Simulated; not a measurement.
**How far to go with the k-point mesh: La₂O₃ (P3m1, 5 atoms in the cell)**

```
CELL_PARAMETERS angstrom
      1.97985    -3.42920     0.00000
      1.97985     3.42920     0.00000
      0.00000     0.00000     6.16065
ATOMIC_POSITIONS crystal
  La 0.33333 0.66667 0.25512
  La 0.66667 0.33333 0.75300
  O  0.00000 0.00000 0.00000
  O  0.33333 0.66667 0.64700
  O  0.66667 0.33333 0.35300
```

Computed with PBE (plane waves, PAW).

Base settings: basis.ecutwfc = 30.9 Ry; kpoints.mp_grid.grid = 7 7 4; hamiltonian.xc = pbe; hamiltonian.pseudopotentials = {kind: paw} (the program's default PAW files); scf.occupations.method = fermi_dirac; scf.occupations.width = 0.0037 Ry.

The second cell is the first with its lattice scaled by 0.98.

Only quantities that move along the ladder and can be compared are tabulated.

The count of work is k-points × plane waves × bands × iterations; it is no time. Core times come from one kind of shared machine, to one figure; runs under 30 s give none.

The starting cell has typed, rounded lattice constants, without a prior relaxation at this level. Its lattice was rescaled by up to half a per cent. One atom was moved a little off its site on purpose. The program's pressure includes its estimate of the finite-basis (Pulay) stress.

```tsv
kpoints.mp_grid.grid	free energy less the last step's (meV/atom)	energy of the compressed cell less the first (meV/atom)	pressure (GPa)	largest difference of a force vector from the last step's (eV/Å)	gap on the mesh (eV)	count of work / last	core time / last (rough)
2 2 1	130.74	39.10	1.93	0.439	3.917	0.0049	–
2 2 2	44.51	32.26	0.91	0.145	3.770	0.0099	–
3 3 2	-0.48	24.35	-0.20	0.022	3.757	0.012	–
4 4 2	0.74	24.86	-0.13	0.005	3.788	0.015	–
4 4 3	0.15	24.87	-0.14	0.002	3.898	0.017	–
5 5 3	0.04	24.70	-0.14	0.000	3.905	0.023	–
6 6 3	0.00	24.72	-0.14	0.000	3.780	0.033	–
6 6 4	0.02	24.73	-0.14	0.000	3.668	0.046	–
7 7 4	0.01	24.70	-0.14	0.000	3.759	0.054	–
8 8 4	0.02	24.73	-0.14	0.000	3.713	0.067	–
8 8 5	0.00	24.73	-0.14	0.000	3.755	0.077	–
9 9 5	-0.01	24.75	-0.14	0.000	3.720	0.096	–
10 10 6	-0.01	24.75	-0.14	0.000	3.704	0.14	–
11 11 6	-0.02	24.75	-0.14	0.000	3.703	0.16	–
12 12 7	-0.02	24.75	-0.14	0.000	3.690	0.21	–
14 14 8	-0.01	24.73	-0.14	0.000	3.685	0.32	–
15 15 9	0.00	24.73	-0.14	0.000	3.685	0.40	–
17 17 10	0.00	24.74	-0.14	0.000	3.683	0.56	0.6
19 19 11	0.00	24.74	-0.14	0.000	3.689	0.75	0.8
21 21 12	0.00	24.73	-0.14	0.000	3.671	1.0	1
```

Coarsest kpoints.mp_grid.grid that holds the forces within 0.005 eV/Å of the last step, with all finer ones: 4 4 2, at 0.015 of the last step's count of work; the step before is off by 0.022 eV/Å.

Coarsest kpoints.mp_grid.grid that holds the free energy within 2 meV/atom of the last step, with all finer ones: 3 3 2, at 0.012 of the last step's count of work; the step before is off by 45 meV/atom.

Coarsest kpoints.mp_grid.grid that holds the energy of the compressed cell less the first within 1 meV/atom of the last step, with all finer ones: 3 3 2, at 0.012 of the last step's count of work; the step before is off by 7.5 meV/atom.

The gap on the mesh jumps up and down from mesh to mesh; it is no smooth measure of convergence.

Keys are those of the program.
